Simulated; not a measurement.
Step by step: energy of the reaction between neutral defects in SiC (4H, P6₃mc)

We look at the energy of the reaction between neutral defects in SiC (4H, P6₃mc). Reaction: cell B + Si (diamond) → cell A. Negative: the products are lower in energy.

A: a supercell of 72 sites of SiC (4H, P6₃mc) with Mn off the lattice sites (3 C at 1.97 Å and 6 Si at 2.23–2.36 Å); an odd number of electrons; spin state with PBE: net moment 3.0 μB a cell.

B: a supercell of 72 sites of SiC (4H, P6₃mc) with Mn on a Si site (4 C at 1.95 Å); an odd number of electrons; spin state with PBE: net moment 3.0 μB a cell.

The program with PAW potentials; structures come from PBE relaxations, nuclei static, no net charge. The program runs with its default PAW set. Other levels take these structures. The lattices are those relaxed with PBE, so at other levels the solids can be strained, which adds to the spread. Larger cells are relaxed from a start prepared with the learned potential CHGNet, on a coarser mesh till forces fall under 0.03 eV/Å, which some starts already meet. A dispersion term (D3(BJ), or D4 for r2SCAN) was computed beside these levels and is taken off wherever the name lacks it. The PAW files were made for PBE and serve at the other functionals too. Space groups of crystals are read within 0.01 Å. Spin states are those reached from the starting moments, not proven ground states. Cell B has symmetry P3m1 within 0.02 Å and got no random move, so less symmetric positions, which may lie lower, weren't tried.

Total energies of the cells in eV, at zero smearing width. They compare only within one column; the weights balance every element.

| cell | atoms | weight | PBE | RPBE |
|---|---|---|---|---|
| A: SiC:Mn_i | 73 | +1 | -35830.47275 | -35990.34221 |
| B: SiC:Mn_Si | 72 | −1 | -35197.80478 | -35354.95456 |
| Si (diamond) | 2 | −1/2 | -1271.61962 | -1277.80405 |

PBE: (-35830.47275) − (-35197.80478) − 1/2 × (-1271.61962) = 3.142 eV.

RPBE: (-35990.34221) − (-35354.95456) − 1/2 × (-1277.80405) = 3.514 eV.

What follows from the PBE value: Per mole of the reaction as written, 3.142 eV × 96.485 = 303.2 kJ.
